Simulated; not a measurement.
Consider HgSe in the zinc blende structure (space group F-43m, No. 216; a = 6.260 Å). Axes: x, y, z lie along the cube axes.

All numbers come from PBE (plane waves to 420 eV, PAW, scalar-relativistic without spin-orbit coupling).

For the base:

The volume per atom is 30.66 Å³.

It is then changed as follows: compressive biaxial strain of 1.00 % in the plane normal to [001], as in epitaxy on a mismatched substrate; the out-of-plane cell vector and the atoms relax.

Task: Predict the new energy relative to the base and volume per atom.

Result: The energy goes up by 0.7 meV/atom; the volume per atom drops by 0.18 Å³ to 30.48 Å³.

No phonon test of stability was made. The final runs are not spin-polarised.

The program is an electronic-structure code.
